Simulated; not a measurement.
Consider a (0001) superlattice of 10 layers of MgO and 8 of ZnO (both in the wurtzite type), in-plane lattice that of GaN; the cell holds Mg10O18Zn8 (MgO held in this type, which need not be the stable form). Offsets are the edge of ZnO less that of MgO.

Levels used, each named beside its values: PBE (plane waves to 420 eV, PAW); HSE06 (plane waves to 420 eV, PAW). Geometries and values that name no level are of the first. Spin–orbit coupling is left out; PBE gaps are too small against experiment. Its k-point mesh 9×9×1, Fermi–Dirac width 0.01 eV. HSE06 ran on meshes of its own (9×9×4); its edges and gaps are taken over the mesh and over extra points off it, mostly where PBE has its edges.

Question: Predict its period, gap and band alignment.

Answer: 
* **period**: 47.94 Å
* **in-plane lattice vector**: 3.218 Å
* **strain of bulk ZnO held on this lattice, in plane and along the normal**: -1.87 %, then +1.69 %
* **PBE gap of the superlattice over the mesh and listed points off it**: 0.85 eV
* **slope of the mean potential energy in MgO**: +2.1 MV/cm × e
* **slope of the mean potential energy in ZnO**: -2.4 MV/cm × e
* **valence offset, ZnO less MgO (PBE)**: +1.28 eV
* **valence offset, ZnO less MgO (HSE06 edges on the PBE line-up)**: +1.26 eV
* **conduction offset, ZnO less MgO (HSE06 edges on the PBE line-up)**: -1.71 eV
* **alignment (HSE06 edges on the PBE line-up)**: type I (straddling)
